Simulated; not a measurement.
Start from SiS$_{2}$ (space group Ibam, No. 72; a = 5.803 Å, b = 9.892 Å, c = 5.546 Å; made of chains).

All numbers come from an electronic-structure code, r2SCAN, PAW, cutoff 500 eV, spin-orbit coupling left out.

For the base:

| Item | Value |
|---|---|
| Gap character | indirect, Σ₀–Γ (22 % along) → k = (3/8, 3/8, -3/8) in the run's primitive reciprocal basis |

Now apply this change: cell and atoms relaxed at a pressure of 45 GPa.

Q: What does the calculation give for the gap character after the change?

A: The gap character changes from indirect, Σ₀–Γ (22 % along) → k = (3/8, 3/8, -3/8) in the run's primitive reciprocal basis to direct at Γ.

Q: Estimate the effect on the hole mass.

A: The hole mass comes out as 0.57 mₑ along a, 0.28 mₑ along b, 0.65 mₑ along c (at Γ).

Load acts through the strain it causes; cell and atoms are relaxed under it. Effective masses come from finite differences of ±0.01 Å⁻¹. Whether these cells are dynamically stable was not tested. No other phases were tried under pressure. No dispersion term is included, though the crystal is made of layers, chains or molecules, so its spacings can come out too wide.
